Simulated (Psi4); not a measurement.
Psi4 1.11, TPSS/def2-tzvp: Au(SH)(C2H4) (C=C.[SH][Au]), 9 atoms. The geometry is a generated start, not checked to be a minimum at this level.

task: energy
method: tpss
basis: def2-tzvp
memory: 3 GB
maxiter: 100
keys of the molecule block: symmetry c1
scf_type: df (default)
e_convergence: 1e-06 (default)
d_convergence: 1e-06 (default)
dft_radial_points: 75 (default)
dft_spherical_points: 302 (default)
effective core potentials: those of the basis set, past Kr
basis functions: 169
grid points: 194581

```xyz
9

Au     0.5608     0.7160    -0.1347
S      1.8441     2.5970    -0.2379
H      1.4024     3.1662     0.8643
C     -0.5571    -1.0367    -0.7672
C     -0.5974    -0.9523     0.5973
H     -1.3806    -0.6929    -1.3711
H      0.1373    -1.6997    -1.2592
H      0.0511    -1.5553     1.2113
H     -1.4606    -0.5423     1.0972
```

Charge 0 and multiplicity 1 are set for this test and not shown to be the ground state.

With the defaults (diis = true, scf_initial_accelerator = adiis, damping_percentage = 0, guess = auto, which took SAD, diis_max_vecs = 10) it converges in 12 SCF iterations. One run each on 2 threads, with these changes:
- diis = false, scf_initial_accelerator = none, damping_percentage = 60
- guess = modhuckel
- diis_max_vecs = 6
- guess = sapgau
- guess = core
- diis_max_vecs = 3
- guess = sadno
- guess = sap
- guess = huckel

Problem. Name the settings that don't reach the solution of the defaults.

Solution. No convergence: diis = false, scf_initial_accelerator = none, damping_percentage = 60 (the run ends without SCF convergence in 100 iterations). The rest reach the solution of the defaults.

```json
[
 {"setting": "the defaults", "SCF iterations": "12", "end": "same solution"},
 {"setting": "diis_max_vecs = 6", "SCF iterations": "12", "end": "same solution"},
 {"setting": "guess = huckel", "SCF iterations": "12", "end": "same solution"},
 {"setting": "guess = sadno", "SCF iterations": "12", "end": "same solution"},
 {"setting": "guess = sap", "SCF iterations": "15", "end": "same solution"},
 {"setting": "guess = modhuckel", "SCF iterations": "15", "end": "same solution"},
 {"setting": "guess = sapgau", "SCF iterations": "16", "end": "same solution"},
 {"setting": "guess = core", "SCF iterations": "17", "end": "same solution"},
 {"setting": "diis_max_vecs = 3", "SCF iterations": "21", "end": "same solution"},
 {"setting": "diis = false, scf_initial_accelerator = none, damping_percentage = 60", "SCF iterations": "100", "end": "no convergence"}
]
```

1 further run of the study ended by our limits or in an error and is left out.
